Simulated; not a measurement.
**Smallest direct gap on the k points sampled of PbS (within 0.1 Å of Fm-3m, No. 225, 8 atoms in the cell; start mp-1078500) at several levels of theory**

No measured value is used here.

```
level (code)           value (eV)  cell (Å³/atom)
---------------------  ----------  --------------
LDA                 0.07           24.98
PBEsol              0.20           25.71
r²SCAN              0.70           26.66
r²SCAN+rVV10        0.60           26.23
HSE06               0.74           25.71
PBE0                1.32           25.71
r²SCAN0             1.51           25.71
```

Computed values are for a static lattice. Levels without +SOC have no spin–orbit coupling; where heavier elements are present it shifts gaps, mostly down, and can invert bands.  Values are at the level's own relaxed cell; HSE06 at the PBEsol cell; PBE0 at the PBEsol cell; r²SCAN0 at the PBEsol cell. Cutoffs and k meshes differ between the levels. The program's density-functional and Hartree–Fock values are scalar-relativistic unless marked +SOC, with PAW data made under PBE.

A start named mp-… is a Materials Project structure, which need not be a measured phase.

The program is a first-principles code.
